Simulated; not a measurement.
A 48-atom cell of Al on the Mo site in monolayer 1H MoS2, charge 0, off equilibrium (a step of a relaxation). Computed with PBE, PAW (plane waves to 420 eV). 3×3×1 Γ-centred k-points, spin-polarised from a moment of 1 μB. The relaxation began from host sites, with small random moves.

```
48
Lattice="12.739 0.000 0.000 -6.369 11.032 0.000 0.000 0.000 20.000" Properties=species:S:1:pos:R:3 pbc="T T T"
Al     0.016     1.823     9.995
S      1.627     0.896    11.563
S      1.631     0.895     8.435
Mo    -1.614     4.639    10.008
S      0.002     3.706    11.552
S      0.006     3.710     8.460
Mo    -3.178     7.358    10.005
S     -1.596     6.450    11.573
S     -1.595     6.450     8.441
Mo    -4.731    10.071    10.005
S     -3.169     9.177    11.580
S     -3.169     9.177     8.431
Mo     3.238     1.821    10.005
S      4.797     0.917    11.584
S      4.796     0.918     8.431
Mo     1.607     4.647    10.008
S      3.175     3.659    11.570
S      3.174     3.666     8.447
Mo     0.006     7.356    10.007
S      1.596     6.453    11.579
S      1.597     6.456     8.430
Mo    -1.592    10.117    10.007
S      0.000     9.193    11.565
S     -0.002     9.193     8.447
Mo     6.367     1.829    10.007
S      7.947     0.921    11.578
S      7.947     0.921     8.437
Mo     4.770     4.593    10.007
S      6.368     3.678    11.565
S      6.368     3.678     8.447
Mo     3.182     7.354    10.006
S      4.781     6.429    11.569
S      4.780     6.429     8.442
Mo     1.595    10.115    10.007
S      3.169     9.176    11.582
S      3.169     9.177     8.430
Mo     9.508     1.835    10.004
S     11.126     0.907    11.556
S     11.125     0.899     8.445
Mo     7.965     4.594    10.006
S      9.559     3.669    11.575
S      9.560     3.674     8.444
Mo     6.367     7.360    10.006
S      7.957     6.433    11.566
S      7.957     6.433     8.445
Mo     4.735    10.076    10.006
S      6.371     9.209    11.566
S      6.376     9.207     8.447
```

Which atoms (counted from 1) feel the largest forces, and how much energy is released from this step to the end of the relaxation?


| atom | Fx | Fy | Fz | size (eV/Å) |
|---|---|---|---|---|
| S3 | 0.00 | -0.01 | 0.24 | 0.24 |
| S39 | -0.03 | -0.01 | 0.21 | 0.22 |
| S38 | -0.01 | -0.07 | -0.18 | 0.19 |
| S2 | -0.02 | 0.01 | -0.18 | 0.18 |
| Mo16 | -0.16 | 0.09 | -0.02 | 0.18 |
| Mo25 | 0.04 | 0.17 | 0.01 | 0.17 |
From this step to the end, relaxation lowers the energy by 0.018 eV.
